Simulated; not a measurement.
**Short convergence ladders for BaPb (Cmcm, 4 atoms in the cell)**

```xyz
4
Lattice="2.7021 -6.4133 0.0000 2.7021 6.4133 0.0000 0.0000 0.0000 4.9094" Properties=species:S:1:pos:R:3 pbc="T T T"
Ba     2.7021    -4.7070     3.6820
Ba     2.7021     4.7070     1.2273
Pb     2.7021    -0.9880     3.6820
Pb     2.7021     0.9880     1.2273
```

Base method: LDA (PW92), default PAW files made with PBE (plane waves).

Base settings: basis.ecutwfc = 30.9 Ry; kpoints.mp_grid.grid = 6 6 6; hamiltonian.xc = lda; hamiltonian.pseudopotentials = {kind: paw} (the program's default PAW files); scf.occupations.method = fermi_dirac; scf.occupations.width = 0.0073 Ry.

Core times come from one kind of shared machine, to one figure; runs under 30 s give none.

**Zone-centre phonons against the cutoff**

In this ladder: phonons.method = dfpt.

The mesh stays at the base's, so the ladder's end is converged at best in this setting alone.

Frequencies are those of the unrelaxed cell, without the LO-TO term of polar crystals.

Only quantities that move along the ladder and can be compared are tabulated.

| basis.ecutwfc | highest zone-centre frequency (cm⁻¹) | lowest optical frequency (cm⁻¹) | core time / last (rough) |
|---|---|---|---|
| 15.4 Ry | 99.7 | 42.2 | 0.2 |
| 18.4 Ry | 94.0 | 40.0 | 0.2 |
| 21.7 Ry | 90.8 | 39.4 | 0.3 |
| 30.9 Ry | 90.9 | 39.1 | 0.5 |
| 46.3 Ry | 90.9 | 39.1 | 1 |

Coarsest basis.ecutwfc that holds the highest zone-centre frequency within 2 cm⁻¹ of the last step, with all finer ones: 21.7 Ry, at about 0.3 of the last step's time; the step before is off by 3.1 cm⁻¹.

Coarsest basis.ecutwfc that holds the lowest optical frequency within 2 cm⁻¹ of the last step, with all finer ones: 18.4 Ry, at about 0.2 of the last step's time; the step before is off by 3.1 cm⁻¹.

**Zone-centre phonons against the mesh**

In this ladder: phonons.method = dfpt.

Frequencies are those of the unrelaxed cell, without the LO-TO term of polar crystals.

Only quantities that move along the ladder and can be compared are tabulated.

| kpoints.mp_grid.grid | highest zone-centre frequency (cm⁻¹) | lowest optical frequency (cm⁻¹) | core time / last (rough) |
|---|---|---|---|
| 2 2 2 | 92.2 | 46.5 | – |
| 4 4 4 | 90.0 | 36.8 | 0.2 |
| 7 7 7 | 91.2 | 37.8 | 0.6 |
| 8 8 8 | 91.2 | 37.1 | 1 |

Coarsest kpoints.mp_grid.grid that holds the lowest optical frequency within 5 cm⁻¹ of the last step, with all finer ones: 4 4 4, at about 0.2 of the last step's time; the step before is off by 9.4 cm⁻¹.

**The force threshold of a relaxation**

On BaPb (Cm, 4 atoms in the cell): one atom moved by 0.15 angstrom.

In this ladder: relax = atoms.

The mesh stays at the base's, so the ladder's end is converged at best in this setting alone.

Only quantities that move along the ladder and can be compared are tabulated.

```csv
relax.f_tol,free energy less the last step's (meV/atom),largest force left (eV/Å),relaxation steps,core time / last (rough)
0.2 eV/Å,0.80,0.0992,2,0.4
0.05 eV/Å,0.02,0.0128,3,0.6
0.02 eV/Å,0.02,0.0129,4,0.7
0.001 eV/Å,0.00,0.0001,5,1
```

Coarsest relax.f_tol that leaves no force above 0.02 eV/Å, with all finer ones: 0.05 eV/Å, where the largest force left is 0.0128 eV/Å.

Coarsest relax.f_tol that holds the free energy within 0.2 meV/atom of the last step, with all finer ones: 0.05 eV/Å; the step before is off by 0.80 meV/atom.

On the base run: the starting cell comes from a database of computed structures (which also holds hypothetical and non-ambient phases and stackings), without a prior relaxation at this level. Its lattice was rescaled by up to half a per cent.

Keys are those of the program.
